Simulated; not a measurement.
Consider WSe2 in the 2H-MoS2 type structure (space group P6_3/mmc, No. 194; a = 3.300 Å, c = 13.147 Å; layered, stacked along the Cartesian z axis).

The values are results of plane-wave PAW DFT at the r2SCAN+rVV10 level (unnamed code 500 eV), without spin-orbit coupling, earlier PAW set, not measurements.

For the base:

The band gap is 1.12 eV and the lattice parameter a is 6.235 bohr. The c/a ratio is 3.985 and the gap character is indirect, Γ → k = (0.182, 0.182, 0) in the run's primitive reciprocal basis.

It is then changed as follows: Mo takes the place of W on all its sites, then cell and atoms are relaxed.

Q: Estimate the effect on the band gap, lattice parameter a, c/a ratio and gap character.

A: The band gap shrinks by 0.14 eV to 0.98 eV; the lattice parameter a goes up by 0.010 bohr (6.235 bohr → 6.245 bohr); the c/a ratio falls by 0.0244, from 3.985 to 3.960; the gap character is still indirect, Γ → k = (0.182, 0.182, 0) in the run's primitive reciprocal basis.

With W present, leaving out spin-orbit coupling can change the band edges. No phonon test of stability was made.
